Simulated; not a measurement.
Start of a relaxation of Pb(Se,Te) alloy cell Pb8Se5Te3 (rock salt start), prepared with a machine-learned potential:

```xyz
16
Lattice="-0.0003 6.3438 6.3452 6.3460 -0.0003 6.3453 6.3458 6.3437 -0.0001" Properties=species:S:1:pos:R:3 pbc="T T T"
Pb    -0.0982    -0.0705    -0.0834
Pb     3.2821     3.2661    -0.0294
Pb     3.2592    -0.0473     3.2501
Pb     6.3010     3.0653     3.0787
Pb     0.0254     3.3065     3.2990
Pb     3.0990     6.3801     3.0654
Pb     3.0820     3.0422     6.3036
Pb     6.4240     6.4252     6.4396
Se     3.1650     3.1680     3.1931
Te     6.3508     6.3587     3.1855
Te     6.3643     3.1860     6.3588
Se     9.5194     6.3389     6.3311
Te     3.1597     6.3124     6.3262
Se     6.3338     9.5084     6.3677
Se     6.3708     6.3810     9.5450
Se     9.5542     9.5366     9.5308
```

Method: PBE (plane waves to 420 eV, PAW). Scalar-relativistic, without spin–orbit coupling. Its k-point mesh 4×4×4, Fermi–Dirac width 0.01 eV.

Held fixed: nothing of the cell; free forces relaxed under 0.03 eV/Å.

Q: What does it relax into, and how much energy is released?

A: The energy falls by 0.079 eV, and the end has space group P1.

```xyz
16
Lattice="0.0217 6.3732 6.3756 6.3741 0.0216 6.3757 6.3726 6.3719 0.0231" Properties=species:S:1:pos:R:3 pbc="T T T"
Pb    -0.0664    -0.0674    -0.0656
Pb     3.2469     3.2469    -0.0930
Pb     3.2491    -0.0755     3.2459
Pb     6.2784     3.1260     3.1244
Pb    -0.0842     3.2488     3.2459
Pb     3.1256     6.2768     3.1235
Pb     3.1252     3.1254     6.2665
Pb     6.4569     6.4553     6.4603
Se     3.2463     3.2420     3.2479
Te     6.4006     6.3980     3.2296
Te     6.3999     3.2215     6.4038
Se     9.5893     6.4094     6.4180
Te     3.2245     6.3970     6.4035
Se     6.4122     9.5857     6.4176
Se     6.4149     6.4117     9.5965
Se     9.6352     9.6335     9.6414
```
